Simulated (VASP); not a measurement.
## TaC: energy against the displacement of an atom

TaC (rock salt, Fm-3m, 10.966 Å³/atom and stress up to 0.03 GPa in the relaxed cell, cube axes along x, y and z) under a displacement u of the C atom at (2.222, 2.222, 2.222) Å, one of 2 in the cell, and of all its periodic images, along (0, 0, 1). PBEsol in VASP (plane waves, PAW), 600 eV, 18×18×18 Γ-centred mesh, Methfessel-Paxton smearing 0.10 eV; the cell and the other atoms are held.

Here q stands for square of the displacement and y for E less E0.

```
square of the displacement (Å²)  E less E0 (meV/cell)
-------------------------------  --------------------
0.0000                                            0.0
0.0004                                            2.6
0.0016                                           10.4
0.0049                                           31.7
0.0324                                              ?
```

Task: Using a straight line, estimate the missing y at q = 0.0324 from the other rows, showing the fit.

Result: Means: q 0.0017250, y 11.18. About the means, the sum of products is 0.095903 and the sum of squares of q is 1.4827e-5; the slope is their ratio. Least squares gives y = 0.02 + 6468·q. Residuals (row less fit): -0.02, -0.01, 0.03, -0.01; standard error 0.03 (degrees of freedom: 2). By symmetry the energy is the same for u and −u. Twice the slope is the force constant of this zone-centre displacement, 12.94 ± 0.01 eV/Å². At the withheld row, y = 0.02 + 6468 × 0.0324 = 209.58 meV/cell. The calculation gives 212.1 meV/cell, 2.52 meV/cell above the prediction (1.2 % of the range of y in the table). The row lies outside the fitted rows, so this is an extrapolation. The scatter of the fitted rows lies at the last printed digit.

A polynomial of degree 2 through the 6 other runs of the series gives 208.2 there. In a metal these values are sensitive to mesh and smearing; energies are taken to zero smearing, stresses follow the free energy. For TaC: the electron count is odd and the run is not spin-polarised, which forces a metal. Rows are the converged runs of the series near zero and its far end, less any whose ions stayed unrelaxed beside relaxed ones; series whose fitted rows scatter by over a few per cent of the range, as at a crossing or softening among them, aren't shown in this form. Most that stay on the fit to the last digits aren't either.
